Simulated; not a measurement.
MoS2, response to strain

The parent structure is MoS2 in the 3R-MoS2 type structure (space group R3m, No. 160; layered, stacked along the Cartesian z axis).

```xyz
3
Lattice="1.5766 0.9103 5.9979 -1.5766 0.9103 5.9979 0.0000 -1.8205 5.9979" Properties=species:S:1:pos:R:3 pbc="T T T"
Mo     0.0000     0.0000     0.0003
S      0.0000     0.0000    13.5588
S      0.0000     0.0000    10.4319
```

Cartesian axes are those of the cell as printed.

Strains are applied to the cell and any free atomic positions relax.

Computed with DFT with PBE-D3(BJ), PAW potentials and a 420 eV plane-wave cutoff, no spin-orbit coupling, earlier PAW set.

Candidates:
(a) uniaxial strain ε_xx = +0.25 %
(b) uniaxial strain ε_xx = −5.94 %
(c) isotropic strain −1.37 %

Notes on the quantities. energy relative to the base: free energy F.

### Question
Order them by energy relative to the base, lowest first.

### Answer
(a) uniaxial strain ε_xx = +0.25 % (+0.1 meV/atom), (c) isotropic strain −1.37 % (+7.3 meV/atom), (b) uniaxial strain ε_xx = −5.94 % (+52 meV/atom)

No phonon test of stability was made.
